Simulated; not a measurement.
Phonon-limited electron mobility of Si (Fd-3m) in cm²/(V·s), PBEsol, finite-displacement electron-phonon coupling, linearised Boltzmann equation run with an electronic-structure code. Condition of this run: measured lattice constant, not relaxed. Geometry: cell at a tabulated measured lattice constant.

```tsv
Condition	μ
150 K	…
200 K	3700
250 K	2250
300 K	1480
350 K	1040
400 K	764
500 K	…
600 K	304
```

### Question
Complete the blanks.

### Answer

- 150 K, μ: 7000
- 500 K, μ: 459

### Question
What exponent p of μ ∝ T^−p fits 200 to 400 K (along x)?

### Answer
p ≈ 2.3; acoustic deformation-potential scattering alone gives 1.5.

Scattering by harmonic phonons alone: no impurities, screening or carrier-carrier scattering, bands fixed at 0 K. From a coarser fine mesh the values given move by up to 6 %. The mesh was bound by memory.
